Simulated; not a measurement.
**A computed series for Rh: response to strain**

Take Rh in the fcc (Cu type) structure (space group Fm-3m, No. 225; a = 3.832 Å; relaxed with 0.1 eV smearing) as the base. Axes: x, y, z lie along the cube axes.

Strains are applied to the cell and any free atomic positions relax.

Level of theory: PBE/PAW, spin-orbit coupling left out.

Candidates:
(a) uniaxial strain ε_zz = −2.50 %
(b) uniaxial strain ε_zz = −3.00 %
(c) uniaxial strain ε_zz = +2.00 %
(d) uniaxial strain ε_zz = +3.00 %

Notes on the quantities. energy relative to the base: free energy F.

**Question.** Order them by energy relative to the base, highest first.

**Answer.** (b) uniaxial strain ε_zz = −3.00 % (+17 meV/atom), (d) uniaxial strain ε_zz = +3.00 % (+15 meV/atom), (a) uniaxial strain ε_zz = −2.50 % (+12 meV/atom), (c) uniaxial strain ε_zz = +2.00 % (+6.8 meV/atom)

Whether these cells are dynamically stable was not tested. All final runs are without spin polarisation. Rh lies near a magnetic instability that expansion can trigger; it was not tested.
